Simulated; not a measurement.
Defect: Ba vacancy in BaS (Fm-3m), charge state -2. The step: a nearby Ba atom hops onto the vacant site; the atom moves 4.31 Å along (0.00, -0.47, -0.47) of the unit cell; the moving atom starts with neighbours 2 S at 3.15, 2 S at 3.22, 2 S at 3.30 Å and ends with 2 S at 3.14, 2 S at 3.22, 2 S at 3.30 Å. DFT values are from the program (plane-wave PAW, 420 eV unless said) in a cell of 64 host sites, spin-restricted, static, with no finite-size correction. The charge state is imposed; whether it is stable for some Fermi level was not computed. Forms of the defect that were not tried may lie lower. For the PBE band: the saddle point's order was not checked, and it lies on a symmetry element of the cell, where a band can be held.

```json
[
 {"Level": "CHGNet universal potential (has no charge state), its own band", "Forward barrier (eV)": "1.18", "Cost of the band or of the saddle's single point": "-"},
 {"Level": "PBE, the Γ point alone, band relaxed", "Forward barrier (eV)": "1.52", "Cost of the band or of the saddle's single point": "around 40 core-minutes (rough)"},
 {"Level": "PBE, a 2×2×2 k-point mesh shifted by half a step, same geometries", "Forward barrier (eV)": "1.72", "Cost of the band or of the saddle's single point": "about 10 core-minutes (a rough figure)"},
 {"Level": "r2SCAN at 500 eV, the Γ point alone, same geometries", "Forward barrier (eV)": "1.65", "Cost of the band or of the saddle's single point": "roughly 3 core-minutes"}
]
```

The program is a quantum-chemistry and plane-wave code.
